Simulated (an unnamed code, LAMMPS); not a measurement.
# Si well of 8 atomic layers along [001] in random Si0.8Ge0.2, 5 % Ge through the well

Cell 16.58 × 16.58 × 44.02 Å, Si490Ge86, 576 atoms. Prepared with Tersoff's 1989 multicomponent potential (SiCGe.tersoff) run with LAMMPS: minimisation. 

That structure was relaxed on with PBE, support functions at accuracy medium on the grid of 370 eV (unnamed code). Basis: localised support functions (accuracy medium) on a full density matrix. k-points: zone centre alone; occupations: Fermi-Dirac, 0.010 eV; spin polarisation not allowed. Scalar-relativistic, no spin-orbit coupling.

Q: What do a few DFT relaxation steps change in the classical structure, with the cell held fixed?

A: The energy falls by 0.2 meV an atom over 2 steps; atoms move by 0.008 Å root mean square, 0.02 Å at most. This is a short relaxation, not a tight minimum: force components of up to about 0.03 eV/Å remain on some atoms. The fixed cell also hides any difference in lattice constant: in it the classical potential gives a pressure of -2.7 GPa, PBE -0.6 GPa.
```json
[
 {"quantity": "4-fold atoms (%)", "classical minimum": "100.0", "after DFT steps": "100.0"},
 {"quantity": "spread of bond angles (°)", "classical minimum": "0.8", "after DFT steps": "0.9"}
]
```
